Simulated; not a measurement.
## ZnCu2SnS4, response to strain

Base system: ZnCu2SnS4 (space group I-4, No. 82).

```xyz
8
Lattice="-2.7341 2.7341 5.4675 2.7341 -2.7341 5.4675 2.7341 2.7341 -5.4675" Properties=species:S:1:pos:R:3 pbc="T T T"
Cu     0.0000     0.0000     0.0000
Cu     0.0000     2.7341     2.7338
Zn     2.7341     0.0000     2.7338
Sn     0.0000     0.0000     5.4675
S      1.4561    -1.4127     6.8825
S      1.3215     1.2780    -1.4150
S      1.2780     4.1468     1.4150
S      1.4127     1.4561     4.0526
```

Cartesian axes are those of the cell as printed.

Strains are applied to the cell and any free atomic positions relax.

Level of theory: PBE/PAW, without spin-orbit coupling.

Notes on the quantities. energy relative to the base: free energy F; pressure: mean of the normal stresses, compression positive.

```tsv
variant	energy relative to the base	pressure	shortest interatomic distance
base	0 meV/atom	0.0 GPa	2.317 Å
uniaxial strain ε_zz = +0.75 %	(withheld)	-0.5 GPa	(withheld)
uniaxial strain ε_zz = +1.50 %	+1.3 meV/atom	(withheld)	2.329 Å
uniaxial strain ε_zz = +2.25 %	+2.9 meV/atom	-1.4 GPa	2.336 Å
uniaxial strain ε_zz = +3.00 %	+5.1 meV/atom	-1.9 GPa	(withheld)
```

Question: Complete the table.

Answer: 
- uniaxial strain ε_zz = +0.75 %, energy relative to the base: +0.3 meV/atom
- uniaxial strain ε_zz = +0.75 %, shortest interatomic distance: 2.323 Å
- uniaxial strain ε_zz = +1.50 %, pressure: -1.0 GPa
- uniaxial strain ε_zz = +3.00 %, shortest interatomic distance: 2.342 Å

PBE nearly closes the gap of this semiconductor (0.05 eV in the base cell), which is a failing of the functional and not a property of the material. Whether these cells are dynamically stable was not tested. All final runs are without spin polarisation.
